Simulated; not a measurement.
Worked sum: energy of the reaction between neutral defects in Ge (diamond, Fd-3m)

We look at the energy of the reaction between neutral defects in Ge (diamond, Fd-3m). Reaction: 4/3 cell C → cell A + 1/3 cell B. Negative: the products are lower in energy.

A: a supercell of 64 sites of Ge (diamond, Fd-3m) with one empty Ge site amid 4 Ge; spin state with PBE: run without spin.

B: a supercell of 64 sites of Ge (diamond, Fd-3m) with one empty Ge site amid 4 P; four times P on a Ge site (3 Ge at 2.41 Å); the closest two of these centres are 2.4 Å apart, the farthest 3.9 Å; spin state with PBE: run without spin.

C: a supercell of 64 sites of Ge (diamond, Fd-3m) with one empty Ge site amid 3 Ge and 1 P; P on a Ge site (3 Ge at 2.42 Å); the closest two of these centres are 2.4 Å apart; an odd number of electrons; spin state with PBE: no moments.

Setting: static, neutral cells (PAW) whose structures rest at the PBE level. The program runs with its default PAW set. All three cells use a 2×2×2 k-mesh, and PBE all but closes the gap of Ge, so a reaction energy of some hundredths of an eV may change, even in sign, with a denser mesh or a larger cell. Other levels take these structures. The lattices are those relaxed with PBE, so at other levels the solids can be strained, which adds to the spread. Larger cells are relaxed from a start prepared with the learned potential CHGNet till forces fall under 0.03 eV/Å, which some starts already meet. A dispersion term (D3(BJ), or D4 for r2SCAN) was computed beside these levels and is taken off wherever the name lacks it. The PAW files were made for PBE and serve at the other functionals too. Space groups of crystals are read within 0.01 Å. Cell A has symmetry P-43m within 0.02 Å and got no random move, so less symmetric positions, which may lie lower, weren't tried. Cell B has symmetry P-43m within 0.02 Å and got no random move, so less symmetric positions, which may lie lower, weren't tried. Cell C has symmetry R3m within 0.02 Å and got no random move, so less symmetric positions, which may lie lower, weren't tried.

Total energies of the cells in eV, at zero smearing width. They compare only within one column; the weights balance every element.

| cell | atoms | weight | PBE | r2SCAN+D4 |
|---|---|---|---|---|
| A: Ge:V_Ge | 63 | +1 | -270581.43148 | -271085.78923 |
| B: Ge:4 P_Ge + V_Ge | 63 | +1/3 | -256425.63608 | -256912.65716 |
| C: Ge:P_Ge + V_Ge | 63 | −4/3 | -267042.43549 | -267542.46411 |

PBE: (-270581.43148) + 1/3 × (-256425.63608) − 4/3 × (-267042.43549) = -0.063 eV.

r2SCAN+D4: (-271085.78923) + 1/3 × (-256912.65716) − 4/3 × (-267542.46411) = -0.056 eV.

What follows from the PBE value: Per mole of the reaction as written, -0.063 eV × 96.485 = -6.1 kJ.
